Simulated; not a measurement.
Starting structure for Li on the 1x1 (0001) surface of corundum (cut with top plane Al), one in a 1x1 cell, started at the site 'over Al at depth 1.2 Å'.

Host crystal: corundum, with a band gap (PBE, scalar-relativistic without spin-orbit coupling).

```xyz
21
Lattice="4.8088 0.0000 0.0000 -2.4044 4.1645 0.0000 0.0000 0.0000 27.5000" Properties=species:S:1:pos:R:3 pbc="T T T"
Al     2.4044     1.3882    10.3794
O      1.5165     2.8397    10.4714
O     -0.8131     4.0580    10.4714
O     -0.7034     1.4313    10.4714
Al     0.0000     0.0000    11.3378
Al     0.0000     2.7763    11.6260
O      0.7586     1.2920    12.6382
O     -1.6648     2.8615    12.6382
O      3.3105     0.0110    12.6382
Al     2.4044     1.3882    13.5459
Al     0.0000     0.0000    13.9541
O      3.9026     1.3772    14.8618
O      1.6648     2.6911    14.8618
O      1.6458     0.0962    14.8618
Al     0.0000     2.7763    15.8740
Al     2.4044     1.3882    16.1622
O      0.7034     4.1214    17.0286
O      0.8131     1.4946    17.0286
O     -1.5165     2.7130    17.0286
Al     0.0000     0.0000    17.1206
Li     0.0000     2.7763    18.4207
```

Level of theory: PBE (plane waves to 420 eV, PAW).

Model: 21-atom slab, 6.7 Å thick at the start under the adsorbate (thin: gaps and levels are the slab's own), 6x6x1 mesh, Fermi-Dirac 0.01 eV, dipole correction, 9 atoms held, the rest relaxed; symmetry of the start imposed; spin-polarised, no spin-orbit, no U, no dispersion correction. Held atoms (counted from 1): 1, 2, 3, 4, 5, 6, 7, 8, 9.

Task: Which atoms move most when this structure relaxes, how far, and what energy is gained?

Result: the energy falls by 0.77 eV. The run ends with a moment of 0.1 μB a cell, a value that depends on the mesh. At the end it is bonded to 4 Al + 3 O. In PBE it is, or lies within 0.03 eV of, the lowest of the starts that converged. Moves over a fifth of the largest (Å, atoms counted from 1):

| atom | Δx | Δy | Δz |
|---|---|---|---|
| Al20 | 0.00 | 0.00 | 0.45 |
| Al15 | 0.00 | 0.00 | -0.12 |
| Li21 | 0.00 | 0.00 | -0.11 |

Path of the relaxation:

```tsv
step	E − E_final (eV)	largest force component (eV/Å)
1	0.767	2.185
2	0.279	1.558
3	0.066	0.507
4	0.025	0.360
5	0.001	0.217
6	0.000	0.065
7	0.000	0.034
9	0.000	0.005
```
